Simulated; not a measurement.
ScSiCN (model structure, started from the AlSiCN type, P3m1, No. 156, 4 atoms in the cell)

Calculation: dielectric-dependent PBEsol hybrid (plane waves, PAW).

Run with plane-wave cutoff 460 eV, 9×9×6 k mesh (along the axes of the cell as run), Fermi–Dirac smearing 0.01 eV, exact-exchange fraction 0.126 as found, scalar-relativistic PAW data made under PBE.

Cell (relaxed with PBEsol):

ScCNSi has the trigonal space group P3m1 (No. 156), Pearson symbol hP4. Conventional cell: a = b = 3.2941 Å, c = 5.1635 Å, α = β = 90.00°, γ = 120.00°. Sc on 1b is surrounded by 3 N at 2.006 Å and 1 C at 2.287 Å and 1 C at 2.876 Å and 3 Si at 3.084 Å and 3 Si at 3.332 Å. Si on 1c has 1 N at 1.788 Å and 3 C at 1.954 Å and 3 Sc at 3.084 Å and 3 Sc at 3.332 Å. C on 1b sees 3 Si at 1.954 Å and 1 Sc at 2.287 Å and 1 Sc at 2.876 Å. N on 1c has 1 Si at 1.788 Å and 3 Sc at 2.006 Å (tetrahedral). (Neighbours: up to the widest gap in distance over summed covalent radii, below 1.35, at either atom; cation-cation and far metal-metal contacts left out.)

```yaml
band_gap: 2.75 eV (on the SCF k mesh)
direct gap at Γ: 4.87 eV
```

Note: the relaxation could raise the start's symmetry but not lower it, so the cell can be a saddle point; cell and atoms aren't relaxed at this level (largest force component 0.15 eV/Å, pressure -1.1 GPa).

Computed values are for the static lattice.

The result took roughly 9 core-minutes.

A model structure was made by putting elements into a prototype or built by hand; it is no filed structure, need not be a known phase, and can be a saddle point held by its symmetry.
